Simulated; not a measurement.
```
CELL_PARAMETERS angstrom
      3.86904     0.00000     0.00000
      0.00000     3.86904     0.00000
      0.00000     0.00000    34.47882
ATOMIC_POSITIONS crystal
  Si 0.00000 0.00000 0.99989
  Si 0.50000 0.00000 0.03938
  Si 0.50000 0.50000 0.07904
  Si 0.00000 0.50000 0.11868
  Si 0.00000 0.00000 0.15832
  Si 0.50000 0.00000 0.19795
  Si 0.50000 0.50000 0.23759
  Si 0.00000 0.50000 0.27723
  Si 0.00000 0.00000 0.31689
  Si 0.50000 0.00000 0.35638
  Ge 0.50000 0.50000 0.39760
  Ge 0.00000 0.50000 0.44082
  Ge 0.00000 0.00000 0.48391
  Ge 0.50000 0.00000 0.52705
  Ge 0.50000 0.50000 0.57022
  Ge 0.00000 0.50000 0.61338
  Ge 0.00000 0.00000 0.65655
  Ge 0.50000 0.00000 0.69972
  Ge 0.50000 0.50000 0.74289
  Ge 0.00000 0.50000 0.78605
  Ge 0.00000 0.00000 0.82922
  Ge 0.50000 0.00000 0.87236
  Ge 0.50000 0.50000 0.91545
  Ge 0.00000 0.50000 0.95867
```

These are PBE (plane waves to 420 eV, PAW) values and carry that method's errors. No spin–orbit coupling; PBE gaps are too small against experiment. Its k-point mesh 8×8×1, Fermi–Dirac width 0.01 eV.

Task: This cell holds two materials in layers. Name them, and give its gap.

Result: A (001) superlattice of 5 double layers of Si and 7 of Ge (both in the diamond structure), in-plane lattice that of Si; the cell holds Si10Ge14.
* **strain of bulk Ge held on this lattice, in plane and along the normal**: -5.03 %, then +3.50 %
* **PBE gap of the superlattice over the mesh and listed points off it**: 0.06 eV
